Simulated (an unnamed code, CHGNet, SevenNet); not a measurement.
Ba₂N (R-3m, No. 166, 3 atoms in the cell; start mp-1892): properties by level of theory

```json
[
 {"level (code)": "CHGNet-r²SCAN", "lattice constant a (Å)": "4.077", "c axis length (Å)": "25.065"},
 {"level (code)": "SevenNet-l3i5", "lattice constant a (Å)": "4.064", "c axis length (Å)": "23.053"},
 {"level (code)": "PBEsol (unnamed code)", "lattice constant a (Å)": "3.925", "c axis length (Å)": "22.461"}
]
```

Caveats: the relaxation could not lower the start's symmetry, so the cell can be a saddle point above a distorted one (CHGNet-r²SCAN, SevenNet-l3i5, PBEsol). The unnamed code's density-functional and Hartree–Fock values are scalar-relativistic unless marked +SOC, with PAW data made under PBE.

Static lattice: no zero-point or thermal effects.

A start named mp-… is a Materials Project structure, which need not be a measured phase.

The unnamed code is a first-principles code.
